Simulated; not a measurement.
**Sensitivity of a calculation on BAs (F-43m, 2 atoms in the cell) to its settings**

```xyz
2
Lattice="0.0000 2.3944 2.3944 2.3944 0.0000 2.3944 2.3944 2.3944 0.0000" Properties=species:S:1:pos:R:3 pbc="T T T"
B      1.1972     1.1972     1.1972
As     0.0000     0.0000     0.0000
```

Base run A: PBE0, default PAW files made with PBE run with an electronic-structure code, self-consistent single point.

Its settings: basis.ecutwfc = 420 eV; kpoints.mp_grid.grid = 8 8 8; hamiltonian.xc = pbe0; hamiltonian.pseudopotentials = {kind: paw} (the program's default PAW files); scf.occupations.method = gaussian; scf.occupations.width = 0.05 eV.

The starting cell comes from a database of computed structures (which also holds hypothetical and non-ambient phases and stackings), without a prior relaxation at this level. Its lattice was rescaled by a random factor within 2.5 % of one. The program's pressure includes its estimate of the finite-basis (Pulay) stress.

ΔF is the free energy per atom less that of run A. A dash stands where there is no value to compare (another energy zero or no entropy term, no result, no spin, no clean gap, or a mesh too coarse for one). Total energies depend on the potentials, the functional and any Hubbard or dispersion term, so they are compared only between runs that share all of them.

Run A gave: pressure (GPa) -1.67; gap on the mesh (eV) 2.512; k-points 29.

Runs:
- B: hamiltonian.xc: pbe0 → pbe [PBE]
- C: hamiltonian.xc: pbe0 → hse06 [HSE06]
- D: kpoints.mp_grid.grid: 8 8 8 → 7 7 7
- E: kpoints.mp_grid.grid: 8 8 8 → 11 11 11
- F: kpoints.mp_grid.grid: 8 8 8 → 6 6 6
- G: scf.convergence.dr2_threshold: default (1e-07 eV) → 1e-06 eV
- H: scf.mixing.algorithm: default (the program chose MSR1) → anderson; scf.mixing.beta: default → 0.02
- I: scf.exx.singularity: default → wigner_seitz (evidently the treatment that the default already uses here, so this is no test of another one)
- J: basis.precision: default → f64

Problem. What does run F change against A?

Solution. The free energy goes up by 7.0 meV/atom, the pressure hardly changes (-1.67 to -1.62 GPa) and the gap on the mesh goes from 2.512 to 2.617 eV.

Problem. What does run D change against A?

Solution. The free energy rises by 1.7 meV/atom, the pressure hardly changes (-1.67 to -1.66 GPa) and the gap on the mesh goes from 2.512 to 2.527 eV.

```json
[
 {"run": "A", "ΔF (meV/atom)": "0.00", "pressure (GPa)": "-1.67", "gap on the mesh (eV)": "2.512", "k-points": "29"},
 {"run": "B", "ΔF (meV/atom)": "–", "pressure (GPa)": "1.72", "gap on the mesh (eV)": "1.204", "k-points": "29"},
 {"run": "C", "ΔF (meV/atom)": "–", "pressure (GPa)": "-1.55", "gap on the mesh (eV)": "1.845", "k-points": "29"},
 {"run": "D", "ΔF (meV/atom)": "1.73", "pressure (GPa)": "-1.66", "gap on the mesh (eV)": "2.527", "k-points": "20"},
 {"run": "E", "ΔF (meV/atom)": "-0.91", "pressure (GPa)": "-1.67", "gap on the mesh (eV)": "2.523", "k-points": "56"},
 {"run": "F", "ΔF (meV/atom)": "7.0", "pressure (GPa)": "-1.62", "gap on the mesh (eV)": "2.617", "k-points": "16"},
 {"run": "G", "ΔF (meV/atom)": "0.00", "pressure (GPa)": "-1.67", "gap on the mesh (eV)": "2.512", "k-points": "29"},
 {"run": "H", "ΔF (meV/atom)": "0.00", "pressure (GPa)": "-1.66", "gap on the mesh (eV)": "2.511", "k-points": "29"},
 {"run": "I", "ΔF (meV/atom)": "0.00", "pressure (GPa)": "-1.67", "gap on the mesh (eV)": "2.512", "k-points": "29"},
 {"run": "J", "ΔF (meV/atom)": "0.00", "pressure (GPa)": "-1.67", "gap on the mesh (eV)": "2.512", "k-points": "29"}
]
```

Left out of this page: 1 run of the series stopped by limits of time or memory.

Keys are those of the program.
